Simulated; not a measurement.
Consider a 9-atom supercell of TiB$_{2}$ (space group P6/mmm, No. 191) at its relaxed geometry.

```yaml
crystal:
  lattice:
    - [4.52607, -2.61313, 0.00000]
    - [0.00000, 5.22626, 0.00000]
    - [4.52607, 2.61313, 3.18507]
  atoms:
    - { symbol: Ti, position: [0.00000, 0.00000, 0.00000] }
    - { symbol: Ti, position: [0.66667, 0.33333, 0.00000] }
    - { symbol: Ti, position: [0.33333, 0.66667, 0.00000] }
    - { symbol: B, position: [0.50000, 0.83333, 0.50000] }
    - { symbol: B, position: [0.16667, 0.16667, 0.50000] }
    - { symbol: B, position: [0.83333, 0.50000, 0.50000] }
    - { symbol: B, position: [0.83333, 0.83333, 0.50000] }
    - { symbol: B, position: [0.50000, 0.16667, 0.50000] }
    - { symbol: B, position: [0.16667, 0.50000, 0.50000] }
```

The values are results of PBEsol (PAW; 420 eV plane waves; no spin-orbit coupling), not measurements.

For the base:

```
Property    Value
--------  -------
Pressure  0.0 GPa
```

Perturbation: a neutral H interstitial (started 1.59 Å from the nearest host atom), atoms relaxed at fixed cell, starting from a slightly rattled geometry.

Task: Predict the new final site of the added atom.

Result: The added atom ends between two B atoms, at 1.51 and 1.67 Å along the c axis, with 3 Ti around it at 1.78 Å (a trigonal bipyramid).

Task: Estimate the effect on the largest displacement of a host atom from its site in the perfect cell.

Result: The largest displacement of a host atom from its site in the perfect cell amounts to 0.04 Å.

Task: Estimate the effect on the pressure.

Result: The pressure goes from zero to 7.3 GPa.

The cell is small, so the values are those of an ordered compound at a high defect concentration; dilute-limit values will differ. The mesh was chosen for an insulator and is coarse for the gapless case. All final runs are without spin polarisation. The defect cell is not spin-polarised.
